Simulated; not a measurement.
# A self-consistent single point of CrCuSe₂ (Pna2_1, 16 atoms in the cell) with the unnamed code

Level of theory: PBE (plane waves, PAW; the unnamed code).

The input file:

Unnamed-code input:
```yaml
# CrCuSe2
crystal:
  lattice:
    - [6.913524, 0.000000, 0.000000]
    - [0.000000, 8.164651, 0.000000]
    - [0.000000, 0.000000, 6.583946]
  atoms:
    - { symbol: Cu, position: [0.083000, 0.625000, 0.000000] }
    - { symbol: Cu, position: [0.917000, 0.375000, 0.500000] }
    - { symbol: Cu, position: [0.583000, 0.875000, 0.000000] }
    - { symbol: Cu, position: [0.417000, 0.125000, 0.500000] }
    - { symbol: Cr, position: [0.078000, 0.125000, 0.000000], spin: 3.0 }
    - { symbol: Cr, position: [0.922000, 0.875000, 0.500000], spin: 3.0 }
    - { symbol: Cr, position: [0.578000, 0.375000, 0.000000], spin: 3.0 }
    - { symbol: Cr, position: [0.422000, 0.625000, 0.500000], spin: 3.0 }
    - { symbol: Se, position: [0.068000, 0.112000, 0.365000] }
    - { symbol: Se, position: [0.932000, 0.888000, 0.865000] }
    - { symbol: Se, position: [0.568000, 0.388000, 0.365000] }
    - { symbol: Se, position: [0.432000, 0.612000, 0.865000] }
    - { symbol: Se, position: [0.095000, 0.640000, 0.395000] }
    - { symbol: Se, position: [0.905000, 0.360000, 0.895000] }
    - { symbol: Se, position: [0.595000, 0.860000, 0.395000] }
    - { symbol: Se, position: [0.405000, 0.140000, 0.895000] }
basis:
  ecutwfc: 420.0
kpoints:
  mp_grid: { grid: [3, 3, 3] }
hamiltonian:
  xc: pbe
  pseudopotentials: { kind: paw }
magnetization:
  spin_polarized: true
scf:
  occupations: { method: cold, width: 0.1 }
output:
  forces: true
  eigenvalues: true
  stress: true
```

Output (repeated stretches shortened):

```
Pseudopotentials: kind: paw
Pseudopotential: Cu, paw, valence charge 19
Pseudopotential: Cr, paw, valence charge 14
Pseudopotential: Se, paw, valence charge 16
Crystal: 16 atoms, lattice volume = 371.641 Å³
Basis set: ecut = 420 eV, 7243 PW (Γ), exchange–correlation on 96×120×90 points (8 copies of the dense FFT grid, shifted against one another)
Bands: 164, of which v1, the nominal top of the filled ones, is band 130 counted from 1 (129 counted from 0)
Symmetry: 4 space group operations
Space group: Pna21 (ITA 33), of the structure as read, at distance tolerance 7.2e-5 Å
Magnetic group: BNS 33.144 (UNI 242), of the structure as read, at distance tolerance 7.2e-5 Å
k-points: 8 of 27 (time reversal used)
Initial density: superposition of atomic densities (chi_scale 0.1, normalization cell, long waves kept (reshape's long-wave potential 0.02 eV rms))
Starting moments: Σ|m| = 12 μB on 4 of 16 sites
Initial wavefunctions: pseudopotential atomic-orbital guess
Eigensolver: davidson
Functional: x = pbe(κ = 0.804, μ = 0.2195149727645171), c = pbe(β = 0.06672455060314922)
SCF iter   1: F=—  HF=-83769.867394 eV  |F-HF|=—  |Δ(HF+E_count)|=         —  Δρ=6.68e-2 (↑6.68e-2 ↓2.25e-2)  dr2=3.30e1  dr2_m=3.06e0  M=12.000 μB ∫|m|=15.482 μB  β_m=0.30  ethr=3.10e-3  ⟨swp⟩=5.2  Hψ=9065  notcnv=0  defer=69
Mixer restart at iter 1: flushing history
all-band conjugate gradients solve this SCF's bands
preconditioner: auto → Kerker (q_TF=auto, 2.571 Å⁻¹)
spin=Collinear: Kerker preconditioning applied to the charge; magnetization (m = ρ↑ − ρ↓) channel mixes plain (no charge-response kernel on spin).
SCF iter   2: F=—  HF=-83768.525076 eV  |F-HF|=—  |Δ(HF+E_count)|=    1.34e0  Δρ=2.37e-2 (↑2.37e-2 ↓2.14e-2)  dr2=4.97e0  dr2_m=3.37e-1  M=12.000 μB ∫|m|=14.042 μB  β_m=0.30  ethr=3.10e-3  ⟨swp⟩=2.2  Hψ=3823  notcnv=0  defer=343
   [... lines left out ...]
SCF iter  17: F=—  HF=-83766.981781 eV  |F-HF|=—  |Δ(HF+E_count)|=   1.84e-6  S|Δr|=    0.00e0  Δρ=8.12e-6 (↑8.12e-6 ↓5.83e-6)  dr2=9.13e-7  dr2_m=1.48e-8  M=12.000 μB ∫|m|=14.666 μB  β_m=0.75  ethr=1.25e-9  ⟨swp⟩=2.0  Hψ=3146  notcnv=0  defer=348
SCF iter  18: F=—  HF=-83766.981781 eV  |F-HF|=—  |Δ(HF+E_count)|=   3.75e-7  S|Δr|=    0.00e0  Δρ=3.80e-6 (↑3.80e-6 ↓3.03e-6)  dr2=2.05e-7  dr2_m=3.69e-9  M=12.000 μB ∫|m|=14.666 μB  β_m=0.86  ethr=3.51e-10  ⟨swp⟩=2.0  Hψ=3714  notcnv=0  defer=348
SCF iter  19: F=—  HF=-83766.981782 eV  |F-HF|=—  |Δ(HF+E_count)|=   1.16e-7  S|Δr|=    0.00e0  Δρ=3.49e-6 (↑3.49e-6 ↓2.55e-6)  dr2=1.23e-7  dr2_m=9.66e-10  M=12.000 μB ∫|m|=14.666 μB  β_m=0.90  ethr=3.85e-11  ⟨swp⟩=10.4  Hψ=10949  notcnv=0
SCF iter  20: F=-83766.981782 eV  HF=-83766.981782 eV  |F-HF|=1.42e-8  |Δ(HF+E_count)|=   1.21e-8  S|Δr|=    0.00e0  Δρ=1.70e-6 (↑1.70e-6 ↓7.13e-7)  dr2=2.42e-8  dr2_m=1.01e-9  M=12.000 μB ∫|m|=14.666 μB  ethr=3.85e-11  ⟨swp⟩=3.0  Hψ=6722  notcnv=0
SCF 1 converged in 20 iterations: F = -83766.981782 eV  dr2 = 2.42e-8
Stability not checked (fill_not_monotonic)
SCF converged after 20 iterations
Magnetization: 12.0000 μB (136.0000 up, 124.0000 down)
Absolute magnetization: 14.5996 μB (∫|ρ↑−ρ↓|, with the PAW one-centre terms)
Spin contamination: 0.8263 ħ² per cell (⟨S²⟩ above its minimum at these occupations)
Per-site moments (μB) at R_I (Å): [(-0.06284923177170583, 1.0509241891322818), (-0.06284923177170586, 1.050924189132282), (-0.06284923177170683, 1.050924189132282), (-0.0628492317717063, 1.050924189132282), (2.7591086482486538, 0.9720632060990516), [...]
Free energy (F): -83766.981782 eV
Harris-Foulkes:  -83766.981782 eV  (|F-HF|=1.42e-8)
Internal energy: -83766.983513 eV  (E = F + TS)
E sigma→0 (E₀):  -83766.982359 eV
Entropy (-TS):   0.001732 eV (0.108 meV/atom)
Fermi energy:    8.191755 eV
Step filling:    the computed levels leave a gap of 0.0017 eV = 0.0 smearing widths
--- Per-component energies (eV) ---
  E_band       = -6320.222823
  E_kinetic    = 3507.307351
  E_local      = -50038.222398  (includes V_loc(G=0)·N_el)
  E_nonlocal   = -2824.816203
  E_hartree    = 23039.699001
  E_xc         = -1731.716172
  E_vxc        = -1934.679221  (∫ρ·V_xc dr)
  E_paw        = -26777.791597  (= ΣΔE_a)
  E_vpaw       = -1109.217640  (= ΣTr[D̂ρ^β])
  E_aug_tail   = -0.002294  (compensation charges beyond the density's cutoff)
  E_ewald      = -28941.441200
  E_smearing   = 0.001732  (= −TS)
  E_closure    = -0.000000  (closes the sum)
  Σ components = -83766.981782   (vs F -83766.981782, Δ=0.00e0)
--- Forces (eV/Å), atoms counted from 1 ---
  atom   1  Cu     0.06412997    -0.01265045     0.04231562
  atom   2  Cu    -0.06412997     0.01265045     0.04231562
  atom   3  Cu     0.06412997     0.01265045     0.04231562
   [... lines left out ...]
--- Stress (GPa, compression-positive) ---
       -0.712026       0.000000       0.000000
        0.000000      -0.959535       0.000000
        0.000000       0.000000      -1.692596
  P = ⅓ Tr σ = -1.1214 GPa (-11.214 kbar)
  The stress holds the Pulay correction. Without it, at fixed plane waves, as pw.x and ABINIT print it: P = -1.1569 GPa
--- Band table (eV; the first three rows and the last of 16) ---
  k-point 0 ↑: bands = ["-103.4674", "-103.4674", "-103.4674", "-103.4674", "-64.8364", "-64.8362", "-64.8362", "-64.8361", "-60.8859", "-60.8859", "-60.8859", "-60.8858", "-60.8697", "-60.8697", "-60.8697", "-60.8697", "-60.8598", "-60.8598", [...]
  k-point 1 ↑: bands = ["-103.4674", "-103.4674", "-103.4674", "-103.4674", "-64.8363", "-64.8363", "-64.8362", "-64.8362", "-60.8859", "-60.8859", "-60.8859", "-60.8859", "-60.8697", "-60.8697", "-60.8697", "-60.8697", "-60.8598", "-60.8598", [...]
  k-point 2 ↑: bands = ["-103.4674", "-103.4674", "-103.4674", "-103.4674", "-64.8363", "-64.8363", "-64.8362", "-64.8361", "-60.8859", "-60.8859", "-60.8859", "-60.8858", "-60.8697", "-60.8697", "-60.8697", "-60.8697", "-60.8598", "-60.8598", [...]
  k-point 7 ↓: bands = ["-103.5734", "-103.5734", "-103.5734", "-103.5734", "-61.7605", "-61.7605", "-61.7604", "-61.7604", "-60.9861", "-60.9861", "-60.9861", "-60.9861", "-60.9760", "-60.9760", "-60.9760", "-60.9760", "-60.9599", "-60.9599", [...]
```

The run converged in 20 iterations.

The starting cell was generated: these elements placed on a structure prototype, without a prior relaxation; it need not be a known phase or ordering of this composition. The magnetic order is the one reached from the typed start; others were not searched systematically. Forces in this geometry exceed 1 eV/Å. The unnamed code's pressure includes its estimate of the finite-basis (Pulay) stress.

Cost on one core of a shared machine: roughly 4 min.
